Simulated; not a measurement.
Start of a relaxation of ZrB2(0001), Zr-ended-slab on graphene (a run towards one local minimum of the spacing) (the planes next to the gap being C below and Zr above; layers strained to one cell):

```xyz
42
Lattice="6.5239 0.0000 0.0000 -3.2620 5.6499 0.0000 0.0000 0.0000 27.6400" Properties=species:S:1:pos:R:3 pbc="T T T"
C      0.4660     1.3452     9.0000
C      0.0000     3.7666     9.0000
C      2.7960     0.5381     9.0000
C      2.3300     2.9595     9.0000
C      1.8640     5.3809     9.0000
C      4.6600     2.1523     9.0000
C     -2.3300     4.5737     9.0000
C      1.3980     0.2690     9.0000
C      0.9320     2.6904     9.0000
C      0.4660     5.1118     9.0000
C      3.2620     1.8833     9.0000
C      2.7960     4.3047     9.0000
C      5.5920     1.0762     9.0000
C     -1.3980     3.4976     9.0000
Zr     1.6310     0.9416    11.6000
Zr     0.0000     3.7666    11.6000
Zr     4.8930     0.9416    11.6000
Zr     3.2620     3.7666    11.6000
Zr     1.6310     0.9416    15.1200
Zr     0.0000     3.7666    15.1200
Zr     4.8930     0.9416    15.1200
Zr     3.2620     3.7666    15.1200
Zr     1.6310     0.9416    18.6400
Zr     0.0000     3.7666    18.6400
Zr     4.8930     0.9416    18.6400
Zr     3.2620     3.7666    18.6400
B      1.6310     2.8249    13.3600
B      0.0000     5.6499    13.3600
B     -1.6310     2.8249    13.3600
B     -3.2620     5.6499    13.3600
B      3.2620     1.8833    13.3600
B      1.6310     4.7082    13.3600
B      0.0000     1.8833    13.3600
B     -1.6310     4.7082    13.3600
B      1.6310     2.8249    16.8800
B      0.0000     5.6499    16.8800
B     -1.6310     2.8249    16.8800
B     -3.2620     5.6499    16.8800
B      3.2620     1.8833    16.8800
B      1.6310     4.7082    16.8800
B      0.0000     1.8833    16.8800
B     -1.6310     4.7082    16.8800
```

All values below come from PBE+D3(BJ) (plane waves to 420 eV, PAW). Spin–orbit coupling is left out. Its k-point mesh 6×6×1, Fermi–Dirac width 0.05 eV. A dipole correction is on.

Held fixed: the whole cell; x and y of atoms 23, 24, 25, 26, 35, 36, 37, 38 are held; free forces relaxed under 0.02 eV/Å.

### Question
What does it relax into, and how much energy is released?

### Answer
The energy falls by 2.086 eV, and the end has space group P3, which the start had and the run cannot lower; the largest move of an atom within the cell is 0.406 Å (C11).

```xyz
42
Lattice="6.5239 0.0000 0.0000 -3.2620 5.6499 0.0000 0.0000 0.0000 27.6400" Properties=species:S:1:pos:R:3 pbc="T T T"
C      0.4632     1.3423     9.3134
C      0.0000     3.7666     9.2689
C      2.7841     0.5396     9.3465
C      2.3372     2.9690     9.3465
C      1.8679     5.3799     9.3134
C      4.6646     2.1413     9.3465
C     -2.3311     4.5776     9.3134
C      1.3974     0.2780     9.2388
C      0.9276     2.6934     9.3866
C      0.4656     5.1065     9.3866
C      3.2620     1.8833     9.4058
C      2.8040     4.3007     9.2388
C      5.5845     1.0712     9.2388
C     -1.3932     3.4999     9.3866
Zr     1.6017     0.9624    11.5410
Zr     0.0000     3.7666    11.5964
Zr     4.8896     0.9059    11.5410
Zr     3.2946     3.7815    11.5410
Zr     1.6296     0.9442    14.9623
Zr     0.0000     3.7666    14.9709
Zr     4.8914     0.9391    14.9623
Zr     3.2649     3.7665    14.9623
Zr     1.6310     0.9416    18.3429
Zr     0.0000     3.7666    18.3425
Zr     4.8930     0.9416    18.3429
Zr     3.2620     3.7666    18.3429
B      1.6318     2.8282    13.2265
B     -0.0032     5.6490    13.2265
B     -1.6286     2.8226    13.2265
B     -3.2620     5.6499    13.2268
B      3.2620     1.8833    13.2158
B      1.6428     4.6987    13.2295
B     -0.0142     1.8779    13.2295
B     -1.6286     4.7232    13.2295
B      1.6310     2.8249    16.6962
B      0.0000     5.6499    16.6962
B     -1.6310     2.8249    16.6962
B     -3.2620     5.6499    16.6968
B      3.2620     1.8833    16.6962
B      1.6311     4.7090    16.6962
B      0.0006     1.8829    16.6962
B     -1.6316     4.7080    16.6962
```
